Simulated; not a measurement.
The complex S vacancy + S vacancy (second shell) in monolayer 1H MoS2 (the S site; S 3.18 Å away) and its isolated parts, neutral cells.

The numbers are results of PBE, PAW (plane waves to 420 eV), not measurements. Cell and caveats: 48-site cell; 3×3×1 Γ-centred k-points; finite-size errors of tenths of an eV.

```json
[
 {"defect": "S vacancy", "charge": "0", "E_f, elements as references (eV)": "2.68"},
 {"defect": "S vacancy", "charge": "0", "E_f, elements as references (eV)": "2.68"}
]
```

Task: Is the complex bound, by how much, and in which charge state?

Result: The complex has charge 0 and E_f = 5.38 eV: 2.68 + 2.68 − (5.38) = -0.02 eV, within the error of this cell, so no clear binding.
